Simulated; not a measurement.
Given:

```
CELL_PARAMETERS angstrom
      4.93016     0.00000     0.00000
      0.00000     4.93016     0.00000
      0.00000     0.00000    18.79633
ATOMIC_POSITIONS crystal
  Sn 0.50000 0.00000 0.57025
  Sn 0.00000 0.50000 0.42975
  Se 0.00000 0.00000 0.50000
  Se 0.50000 0.50000 0.50000
```

Computed with PBEsol with spin-orbit coupling, rigid bands (plane waves, PAW). Condition of this run: biaxial strain -3 % with spin-orbit coupling. Cell: a hypothetical litharge-type SnSe sheet (not the puckered form known for SnSe), cell and atoms relaxed with PBEsol, then loaded as said.

**Question.** Predict the hole conductivity mass (n e² τ/σ) at 300 K, by direction if it differs.

**Answer.** 0.22 mₑ in both in-plane directions; the cell is a single sheet in vacuum, so nothing is conducted along z.

**Question.** What conductivity effective mass do dilute electrons have at 300 K?

**Answer.** 1.47 mₑ, again in the plane.

**Question.** And the band gap?

**Answer.** 0.62 eV at this level; semilocal functionals usually give too small gaps.

Rigid bands, one relaxation time for all states, no polarons.
